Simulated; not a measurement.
Start of a relaxation of SnS2 on HfS2 (HfS2 octahedral (1T); SnS2 octahedral (1T); facing S atop S, which symmetry holds and which is mostly a maximum against sliding; layers strained to one cell):

```
CELL_PARAMETERS angstrom
      3.61773     0.00000     0.00000
     -1.80887     3.13305     0.00000
      0.00000     0.00000    26.96000
ATOMIC_POSITIONS crystal
  S  0.66667 0.33333 0.33383
  Hf 0.00000 0.00000 0.38761
  S  0.33333 0.66667 0.44139
  S  0.33333 0.66667 0.55638
  Sn 0.00000 0.00000 0.61128
  S  0.66667 0.33333 0.66617
```

Computed with PBE (plane waves to 420 eV, PAW). Spin–orbit coupling is left out. Its k-point mesh 9×9×1, Fermi–Dirac width 0.01 eV. A dipole correction is on.

Without a dispersion term the force test is met over a range of spacings. Held fixed: the whole cell; free forces relaxed under 0.012 eV/Å.

Problem. What does it relax into, and how much energy is released?

Solution. The energy falls by 0.152 eV, and the end has space group P3m1, which the start had and the run cannot lower; the largest move of an atom within the cell is 0.704 Å (S6).

```
CELL_PARAMETERS angstrom
      3.61773     0.00000     0.00000
     -1.80887     3.13305     0.00000
      0.00000     0.00000    26.96000
ATOMIC_POSITIONS crystal
  S  0.66667 0.33333 0.30829
  Hf 0.00000 0.00000 0.36250
  S  0.33333 0.66667 0.41672
  S  0.33333 0.66667 0.58048
  Sn 0.00000 0.00000 0.63638
  S  0.66667 0.33333 0.69228
```
